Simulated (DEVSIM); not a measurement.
System: Cr/Ta2O5/p-In0.53Ga0.47As capacitor, at 300 K.

| layer (left to right) | material | thickness (nm) | Na (cm⁻³) |
|---|---|---|---|
| 1 | Ta2O5 | 22.0 | - |
| 2 | In0.53Ga0.47As | 3400 | 2.8e16 |

Metal gate on the left, work function 4.5 eV. Fixed charge at the semiconductor interface 2.6e11 cm⁻² (in units of +e); no interface traps.

This is a model device: material constants are rounded textbook-type values typed into the input, and sizes, dopings and lifetimes were drawn at random. Values at 300 K.

| parameter | Ta2O5 | In0.53Ga0.47As |
|---|---|---|
| gap (eV) | 4.4 | 0.74 |
| affinity (eV) | 3.3 | 4.51 |
| permittivity | 24 | 13.9 |
| Nc (cm⁻³) | - | 2.1e17 |
| Nv (cm⁻³) | - | 7.7e18 |

Model (solved in DEVSIM): 1D Poisson equation in equilibrium, Boltzmann statistics, complete ionisation; no quantum confinement or tunnelling. Metal contacts follow the ideal Schottky-Mott rule: no Fermi-level pinning, no interface dipoles.

Q: Tabulate band edges, carrier densities and field at -0.3 V on the gate.

A: Energies count from the Fermi level of the right contact; mesh points crowd at the junctions.

| x (μm) | Ec (eV) | Ev (eV) | n (cm⁻³) | p (cm⁻³) | field (V/cm) |
|---|---|---|---|---|---|
| 0.000 | 1.500 | -2.900 | < 1e2 | < 1e2 | 5900 |
| 0.001472 | 1.501 | -2.899 | < 1e2 | < 1e2 | 5900 |
| 0.004791 | 1.503 | -2.897 | < 1e2 | < 1e2 | 5900 |
| 0.01137 | 1.507 | -2.893 | < 1e2 | < 1e2 | 5900 |
| 0.01904 | 1.511 | -2.889 | < 1e2 | < 1e2 | 5900 |
| 0.02130 | 1.513 | -2.887 | < 1e2 | < 1e2 | 5900 |
| 0.02247 | 0.305 | -0.435 | 1.6e12 | 3.8e11 | 44000 |
| 0.02599 | 0.320 | -0.420 | 8.7e11 | 6.8e11 | 43000 |
| 0.03286 | 0.349 | -0.391 | 2.9e11 | 2.1e12 | 40000 |
| 0.04985 | 0.411 | -0.329 | 2.6e10 | 2.3e13 | 34000 |
| 0.08850 | 0.515 | -0.225 | 4.6e8 | 1.3e15 | 20000 |
| 0.2349 | 0.594 | -0.146 | 2.2e7 | 2.7e16 | 200 |
| 0.5202 | 0.595 | -0.145 | 2.1e7 | 2.8e16 | ≈ 0 |
| 1.186 | 0.595 | -0.145 | 2.1e7 | 2.8e16 | ≈ 0 |
| 2.616 | 0.595 | -0.145 | 2.1e7 | 2.8e16 | ≈ 0 |
| 3.077 | 0.595 | -0.145 | 2.1e7 | 2.8e16 | ≈ 0 |
| 3.280 | 0.595 | -0.145 | 2.1e7 | 2.8e16 | ≈ 0 |
| 3.362 | 0.595 | -0.145 | 2.1e7 | 2.8e16 | ≈ 0 |
| 3.404 | 0.595 | -0.145 | 2.1e7 | 2.8e16 | ≈ 0 |
| 3.415 | 0.595 | -0.145 | 2.1e7 | 2.8e16 | ≈ 0 |
| 3.420 | 0.595 | -0.145 | 2.1e7 | 2.8e16 | ≈ 0 |
| 3.422 | 0.595 | -0.145 | 2.1e7 | 2.8e16 | ≈ 0 |
